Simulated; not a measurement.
Starting structure for HF on the 1x1 (110) surface of bcc Ta, one in a 2x2 cell, started at the site 'top Ta'.

```yaml
crystal:
  lattice:
    - [5.74873, 0.00000, 0.00000]
    - [-1.91624, 5.41995, 0.00000]
    - [0.00000, 0.00000, 26.50000]
  atoms:
    - { symbol: Ta, position: [0.25000, 0.25000, 0.37115] }
    - { symbol: Ta, position: [0.25000, 0.75000, 0.37115] }
    - { symbol: Ta, position: [0.75000, 0.25000, 0.37115] }
    - { symbol: Ta, position: [0.75000, 0.75000, 0.37115] }
    - { symbol: Ta, position: [0.00000, 0.00000, 0.45545] }
    - { symbol: Ta, position: [0.00000, 0.50000, 0.45545] }
    - { symbol: Ta, position: [0.50000, 0.00000, 0.45545] }
    - { symbol: Ta, position: [0.50000, 0.50000, 0.45545] }
    - { symbol: Ta, position: [0.25000, 0.25000, 0.54455] }
    - { symbol: Ta, position: [0.25000, 0.75000, 0.54455] }
    - { symbol: Ta, position: [0.75000, 0.25000, 0.54455] }
    - { symbol: Ta, position: [0.75000, 0.75000, 0.54455] }
    - { symbol: Ta, position: [0.00000, 0.00000, 0.62885] }
    - { symbol: Ta, position: [0.00000, 0.50000, 0.62885] }
    - { symbol: Ta, position: [0.50000, 0.00000, 0.62885] }
    - { symbol: Ta, position: [0.50000, 0.50000, 0.62885] }
    - { symbol: F, position: [0.00000, 0.50000, 0.76092] }
    - { symbol: H, position: [0.15656, 0.50000, 0.75337] }
```

All values below come from PBE with D3(BJ) dispersion (plane waves to 420 eV, PAW).

Slab: 18 atoms, 6.8 Å thick at the start under the adsorbate (thin: gaps and levels are the slab's own); k 5x5x1, smearing 0.1 eV, dipole-corrected; 8 atoms held, the rest relaxed; no symmetry held; no spin, no spin-orbit, no U. Held atoms (counted from 1): 1, 2, 3, 4, 5, 6, 7, 8.

Question: Which atoms move most when this structure relaxes, how far, and what energy is gained?

Answer: the energy falls by 0.26 eV. At the end it is bonded to Ta. In D3-corrected PBE it is, or lies within 0.03 eV of, the lowest of the starts that converged. Moves over a fifth of the largest (Å, atoms counted from 1):

| atom | Δx | Δy | Δz |
|---|---|---|---|
| H18 | -0.06 | 1.16 | -1.34 |
| F17 | 0.31 | 0.42 | -1.13 |

Path of the relaxation:

```json
[
 {"step": "1", "E − E_final (eV)": "0.262", "largest force component (eV/Å)": "0.829"},
 {"step": "4", "E − E_final (eV)": "0.216", "largest force component (eV/Å)": "0.091"},
 {"step": "6", "E − E_final (eV)": "0.167", "largest force component (eV/Å)": "0.209"},
 {"step": "8", "E − E_final (eV)": "0.105", "largest force component (eV/Å)": "0.140"},
 {"step": "11", "E − E_final (eV)": "0.052", "largest force component (eV/Å)": "0.360"},
 {"step": "13", "E − E_final (eV)": "0.014", "largest force component (eV/Å)": "0.143"},
 {"step": "15", "E − E_final (eV)": "0.002", "largest force component (eV/Å)": "0.084"},
 {"step": "18", "E − E_final (eV)": "0.000", "largest force component (eV/Å)": "0.023"}
]
```
